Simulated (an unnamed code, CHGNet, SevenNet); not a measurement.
**CsCl-type FeAl, formation enthalpy**

Reference value: -0.260 eV/atom (measured, 298 K, copied from a table, unchecked, no zero-point or thermal correction; as tabulated in Wang et al. (2021), doi:10.1038/s41598-021-94550-5).

Task: What do CHGNet 0.3.0, CHGNet-r²SCAN, SevenNet-0, LDA, PBE, PBEsol, PBE-D3(BJ), PBE-D4, rVV10 and r²SCAN give, and how far is each from the reference?

Result: 
```json
[
 {"level (code)": "CHGNet 0.3.0", "value (eV/atom)": "-0.434", "difference (eV/atom)": "-0.174"},
 {"level (code)": "CHGNet-r²SCAN", "value (eV/atom)": "-0.188", "difference (eV/atom)": "+0.072"},
 {"level (code)": "SevenNet-0", "value (eV/atom)": "-0.370", "difference (eV/atom)": "-0.110"},
 {"level (code)": "LDA (unnamed code)", "value (eV/atom)": "-0.419", "difference (eV/atom)": "-0.159"},
 {"level (code)": "PBE (unnamed code)", "value (eV/atom)": "-0.300", "difference (eV/atom)": "-0.040"},
 {"level (code)": "PBEsol (unnamed code)", "value (eV/atom)": "-0.335", "difference (eV/atom)": "-0.075"},
 {"level (code)": "PBE-D3(BJ) (unnamed code)", "value (eV/atom)": "-0.357", "difference (eV/atom)": "-0.097"},
 {"level (code)": "PBE-D4 (unnamed code)", "value (eV/atom)": "-0.355", "difference (eV/atom)": "-0.095"},
 {"level (code)": "rVV10 (unnamed code)", "value (eV/atom)": "-0.326", "difference (eV/atom)": "-0.066"},
 {"level (code)": "r²SCAN (unnamed code)", "value (eV/atom)": "-0.069", "difference (eV/atom)": "+0.191"}
]
```

Once the reference is moved by up to 0.100 eV/atom (a margin picked here for doubts on the reference and the settings, and for temperature and zero-point motion) and values within 0.010 eV/atom count as equal, the nearest can be PBE (-0.040 eV/atom), rVV10 (-0.066 eV/atom), CHGNet-r²SCAN (+0.072 eV/atom), PBEsol (-0.075 eV/atom), PBE-D4 (-0.095 eV/atom), PBE-D3(BJ) (-0.097 eV/atom) or SevenNet-0 (-0.110 eV/atom).

The reference isn't brought to a static lattice, while the calculations are for one, so the differences are not the levels' errors alone.  The compound's magnetic moments aren't listed here. A run that missed a lower magnetic state of FeAl would give too high a formation enthalpy against ferromagnetic iron, so the r²SCAN row alone is no firm verdict on that functional. Each level is taken at its own relaxed cell. The unnamed code's density-functional and Hartree–Fock values are scalar-relativistic unless marked +SOC, with PAW data made under PBE.

Machine-learned potentials (CHGNet 0.3.0, CHGNet-r²SCAN, SevenNet-0) are trained on DFT data: a solid inside that data is no test of them.

Differences are worked out from the printed values.

The unnamed code is a first-principles code.
